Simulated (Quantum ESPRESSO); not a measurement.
A user runs Quantum ESPRESSO on In3Bi (P1, 4 atoms in the cell) and asks whether the run is sound. The aim is a self-consistent single point with DFT, PBEsol, plane waves, PseudoDojo standard norm-conserving (PBESOL) pseudopotentials.

Cell that was meant: a = 4.8508 Å, b = 4.8508 Å, c = 4.8508 Å, α = 90.00°, β = 90.00°, γ = 90.00°.

Part of the input:

```fortran
In   114.8180  In.upf
Bi   208.9804  Bi.upf
ATOMIC_POSITIONS crystal
In    0.01000000    0.51000000    0.49000000
In    0.50000000    0.00000000    0.50000000
In    0.49000000    0.49000000   -0.02000000
Bi    0.00000000    0.00000000    0.03000000
K_POINTS automatic
4 4 4  0 0 0
CELL_PARAMETERS angstrom
```

Log, with long lists cut:

```
     G-vector sticks info
     --------------------
     sticks:   dense  smooth     PW     G-vecs:    dense   smooth      PW
   [... lines left out ...]
                       cart. coord. in units 2pi/alat
        k(    1) = (   0.0000000   0.0000000   0.0000000), wk =   0.0312500
        k(    2) = (   0.0000000   0.0000000   0.2500000), wk =   0.0625000
        k(    3) = (   0.0000000   0.0000000  -0.5000000), wk =   0.0312500
   [... 33 lines left out ...]

     Dense  grid:    61037 G-vectors     FFT dimensions: (  50,  50,  50)

     Initial potential from superposition of free atoms

     starting charge      53.9887, renormalised to      54.0000
     Self-consistent Calculation

     iteration #  1     ecut=    70.00 Ry     beta= 0.70

---- Real-time Memory Report at c_bands before calling an iterative solver
           209 MiB given to the printing process from OS
           177 MiB allocation reported by mallinfo(arena+hblkhd)
------------------

     Threshold (ethr) on eigenvalues was too large:
     Diagonalizing with lowered threshold

---- Real-time Memory Report at c_bands before calling an iterative solver
           225 MiB given to the printing process from OS
   [... lines left out ...]

---- Real-time Memory Report at c_bands before calling an iterative solver
           243 MiB given to the printing process from OS
           212 MiB allocation reported by mallinfo(arena+hblkhd)
------------------

     total energy              =    -561.13919636 Ry
     estimated scf accuracy    <          1.8E-11 Ry

     iteration # 11     ecut=    70.00 Ry     beta= 0.70

---- Real-time Memory Report at c_bands before calling an iterative solver
           243 MiB given to the printing process from OS
           212 MiB allocation reported by mallinfo(arena+hblkhd)
------------------
     End of self-consistent calculation

     the Fermi energy is    10.3637 ev

!    total energy              =    -561.13919636 Ry
     estimated scf accuracy    <          4.3E-12 Ry
     smearing contrib. (-TS)   =      -0.00298455 Ry
     internal energy E=F+TS    =    -561.13621181 Ry

     convergence has been achieved in  11 iterations

     Forces acting on atoms (cartesian axes, Ry/au):

     atom    1 type  1   force =    -0.00281180   -0.00129085    0.00392800
     atom    2 type  1   force =     0.00227495    0.00001502    0.00237091
     atom    3 type  1   force =     0.00324838    0.00104261   -0.00194756
     atom    4 type  2   force =    -0.00271152    0.00023322   -0.00435135

     Total force =     0.008807     Total SCF correction =     0.000008

          total   stress  (Ry/bohr**3)                   (kbar)     P=      -19.72
  -0.00013301  -0.00000063   0.00000335          -19.57       -0.09        0.49
  -0.00000063  -0.00012753  -0.00000874           -0.09      -18.76       -1.29
   0.00000335  -0.00000874  -0.00014164            0.49       -1.29      -20.84

   JOB DONE.
```

Is this run sound? If not, what is wrong?

The run is converged, but for slightly wrong positions: they are typed to only 2 decimals, which moves the atoms. The symmetry (P1) and the 36 k-points stay the same here, so the harm lies in the shifted atoms alone. It shows in single force components: on the first atom, the one along y goes from -0.016 to -0.033 eV/Å. The run converged in 11 iterations, and against the sound input the free energy hardly moves (within 1 meV/atom), the pressure hardly changes (-1.98 to -1.97 GPa) and the largest force hardly changes (0.134 to 0.132 eV/Å). The full log also holds “c_bands:  1 eigenvalues not converged”, a message of the band solver that does not point to the rounded positions.

An input that runs soundly differs in these lines (not the only fix; some lines may just follow from the change or write a value another way):
```diff
-In    0.01000000    0.51000000    0.49000000
-In    0.50000000    0.00000000    0.50000000
-In    0.49000000    0.49000000   -0.02000000
-Bi    0.00000000    0.00000000    0.03000000
+In    0.01433300    0.50715300    0.48617900
+In    0.50145400    0.00230300    0.50296500
+In    0.48912100    0.49154300   -0.01664600
+Bi   -0.00490800   -0.00100000    0.02750200
```

With that input, the run converged in 11 iterations: free energy E − TS -7634.6876 eV; Fermi level (on the code's own zero) 10.36 eV; pressure -1.98 GPa; largest force (vector length) 0.134 eV/Å (DFT, PBEsol, plane waves, PseudoDojo standard norm-conserving (PBESOL) pseudopotentials).

On the sound input: the starting cell comes from a database of computed structures (which also holds hypothetical and non-ambient phases and stackings), without a prior relaxation at this level. Its atoms were displaced at random from the sites of space group no. 221. Spin-orbit coupling is off.
